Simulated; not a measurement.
# Amorphous Ti$_{20}$O$_{45}$P$_{2}$

It comes from a melt-quench run on a machine-learned potential (CHGNet), relaxed afterwards by DFT. O atoms were pushed apart under 1.9 Å during the dynamics, to hinder bonds among them. The hot cell started wider than the set density and was brought back towards it in steps. It is the lowest in DFT energy of 2 quenches. It is a model cell: composition and starting density were chosen by hand, and all elements were melted together. No dispersion term was used.

Methods: PBE, scalar-relativistic without spin-orbit coupling; r2SCAN, scalar-relativistic without spin-orbit coupling; HSE06, scalar-relativistic without spin-orbit coupling. Geometry, pressure, stress and energy are those of the PBE run. Its sampling: a 2×2×2 Γ-centred mesh; Fermi-Dirac width 0.02 eV; no spin polarisation. Other functionals are single points at the zone centre (r2SCAN at 500 eV; exact exchange cut at the cell's faces), free to take moments where seeds were set. At PBE the levels at the filled edge of the gap are localised (band-tail or defect states), and the nearest spread-out levels lie 2.9 eV apart at the zone centre.

The number of atoms in the cell is 67 and the density (held, not predicted) comes out as 3.45 g/cm³. The volume per atom is 84.3 bohr³. The pressure on a 2×2×2 Γ-centred mesh is 2.43 GPa. The largest force and stress component on that mesh (the relaxation ran on the zone centre alone) is 0.09 eV/Å and 2.4 GPa, the energy relative to anatase TiO2 + P2O5 (Fdd2) (lowest mix at this level among the phases computed, not always the ambient ones) comes out as 0.113 eV/atom and the level gap on a 2×2×2 Γ-centred mesh (PBE) comes out as 2.49 eV. The level gap at the zone centre (PBE) is 2.58 eV, the level gap at the zone centre (r2SCAN) is 2.89 eV and the level gap at the zone centre (HSE06) is 4.05 eV.

Cut-offs for bonds: Ti-Ti 3.12 Å, Ti-O 2.60 Å, Ti-P 2.74 Å, O-O 1.58 Å, O-P 2.08 Å, P-P 2.50 Å. Two cations that share two anions don't count as bonded, nor two that share one unless they lie closer than Ti-Ti 3.04 Å, Ti-P 2.66 Å, P-P 2.29 Å.

```yaml
Mean coordination of Ti by anions: 5.40 (2 with 4, 8 with 5, 10 with 6)
Mean coordination of O: 2.58 (20 with 2, 24 with 3, 1 with 4)
Mean coordination of P by anions: 4.00 (2 with 4)
Mean Ti-O bond: 1.969 Å (spread 0.178 Å, 108 counted)
Mean O-P bond: 1.552 Å (spread 0.027 Å, 8 counted)
```

Its density started from a set value of 3.45 g/cm³. Cooling (nominally 300 K/ps over its main leg) ran many orders faster than in experiment, which tends to leave more defects and strain. Values belong to this one cell and scatter from quench to quench. The volume was held where the preparation left it and the shape relaxed, at a PBE pressure of 2.4 GPa. Stress components on the final sampling reach 2.4 GPa.
